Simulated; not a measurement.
A self-consistent single point of Co (P-3m1, 2 atoms in the cell) with the unnamed code.

Method: LDA (PW92), harder PAW files (source: dft) made with PBE (plane waves; the unnamed code).

```yaml
crystal:
  lattice:
    - [1.26127, -2.18459, 0.00000]
    - [1.26127, 2.18459, 0.00000]
    - [0.00000, 0.00000, 4.09035]
  atoms:
    - { symbol: Co, position: [0.33333, 0.66667, 0.26222], spin: 2.0 }
    - { symbol: Co, position: [0.66667, 0.33333, 0.75000], spin: 2.0 }
```
(The spins are starting values, not results.)

Reference input (self-consistent single point, DFT, LDA (PW92), plane waves, default PAW files made with PBE): basis.ecutwfc = 420 eV; kpoints.mp_grid.grid = 13 13 7; hamiltonian.xc = lda; hamiltonian.pseudopotentials = {kind: paw} (the program's default PAW files); magnetization.spin_polarized = true; scf.occupations.method = fermi_dirac; scf.occupations.width = 0.1 eV. This run's input differs from it in these lines:

Unnamed-code input:
```diff
@@ -10,3 +10,3 @@
 basis:
-  ecutwfc: 420.0
+  ecutwfc: 1350.0
 kpoints:
@@ -15,3 +15,3 @@
   xc: lda
-  pseudopotentials: { kind: paw }
+  pseudopotentials: { kind: paw, source: dft }
 magnetization:
```

Output, abridged:

```
SCF iter   1: F=—  HF=-10125.710380 eV  |F-HF|=—  |Δ(HF+E_count)|=         —  Δρ=3.42e-2 (↑3.42e-2 ↓2.77e-2)  dr2=3.81e-1  dr2_m=6.28e-2  M=3.263 μB ∫|m|=3.373 μB  β_m=0.30  ethr=1.12e-3  ⟨swp⟩=1.0  Hψ=27987  notcnv=0
Mixer restart at iter 1: flushing history
all-band conjugate gradients solve this SCF's bands
preconditioner: auto → none
   [... lines left out ...]
SCF iter   8: F=—  HF=-10125.641755 eV  |F-HF|=—  |Δ(HF+E_count)|=   4.03e-8  Δρ=6.43e-6 (↑4.89e-6 ↓6.43e-6)  dr2=7.55e-9  dr2_m=6.76e-10  M=3.200 μB ∫|m|=3.438 μB  β_m=0.81  ethr=4.37e-10  ⟨swp⟩=2.0  Hψ=9623  notcnv=0  defer=1
SCF iter   9: F=-10125.641755 eV  HF=-10125.641755 eV  |F-HF|=9.09e-12  |Δ(HF+E_count)|=   2.70e-9  Δρ=7.95e-7 (↑7.95e-7 ↓5.25e-7)  dr2=6.76e-11  dr2_m=3.18e-11  M=3.200 μB ∫|m|=3.438 μB  ethr=2.22e-11  ⟨swp⟩=1.1  Hψ=16573  notcnv=0
SCF 1 converged in 9 iterations: F = -10125.641755 eV  dr2 = 6.76e-11
the search or the solves at the SCF's close seem to have found levels that the self-consistency loop had missed (the run counts 1) …
Magnetization: 3.1999 μB (18.5999 up, 15.4001 down)
Absolute magnetization: 3.4380 μB (∫|ρ↑−ρ↓|)
Spin contamination: 0.0415 ħ² per cell (⟨S²⟩ above its minimum at these occupations)
Per-site moments (μB) at R_I (Å): [(1.6556813227838303, 1.0189505737582574), (1.6556813227838305, 1.0189505737582574)]
Free energy (F): -10125.641755 eV
Internal energy: -10125.577982 eV  (E = F + TS)
E sigma→0 (E₀):  -10125.609868 eV
Entropy (-TS):   -0.063773 eV (-31.886 meV/atom)
Fermi energy:    17.847889 eV
   [... lines left out ...]
  atom   2  Co     0.00000000     0.00000000     0.20048684
--- Stress (GPa, compression-positive) ---
      -23.917519       0.000000       0.000000
        0.000000     -23.917519       0.000000
        0.000000       0.000000     -24.239892
  P = ⅓ Tr σ = -24.0250 GPa (-240.250 kbar)
  The stress holds the Pulay correction. Without it, at fixed plane waves, as pw.x and ABINIT print it: P = -24.0489 GPa
```

The run converged in 9 iterations. Against the reference run the pressure goes from -23.89 to -24.02 GPa, the largest force moves little (0.202 to 0.200 eV/Å) and the size of the net moment stays at 1.60 μB/atom.

The starting cell has typed, rounded lattice constants, without a prior relaxation at this level. Its lattice was rescaled by up to half a per cent. One atom was moved a little off its site on purpose. The magnetic order is the one reached from the typed start; others were not searched systematically. The unnamed code's pressure includes its estimate of the finite-basis (Pulay) stress.

Cost on one core of a shared machine: roughly 60 s.
